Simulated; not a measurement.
A structure of zinc blende CdS, (110) cell, strained to MgSe (CdS held in this type, which need not be the stable form; held in plane at the lattice of MgSe) off equilibrium:

```xyz
4
Lattice="4.2393 0.0000 0.0000 0.0000 5.9949 0.0000 0.0000 0.0000 4.1672" Properties=species:S:1:pos:R:3 pbc="T T T"
Cd     0.0000     0.0000     0.0000
S      2.1197     1.4987     0.0000
Cd     2.1197     2.9975     2.0836
S      0.0000     4.4962     2.0836
```

The numbers are results of PBE (plane waves to 420 eV, PAW), not measurements. No spin–orbit coupling. Its k-point mesh 7×5×8, Fermi–Dirac width 0.01 eV.

**Question.** What forces act on the atoms (eV/Å, in the order given), and what is the pressure?

**Answer.** 
```tsv
atom	Fx	Fy	Fz
Cd1	0.000	0.080	0.000
S2	0.000	-0.080	0.000
Cd3	0.000	0.080	0.000
S4	0.000	-0.080	0.000
```

Pressure: -0.87 GPa.
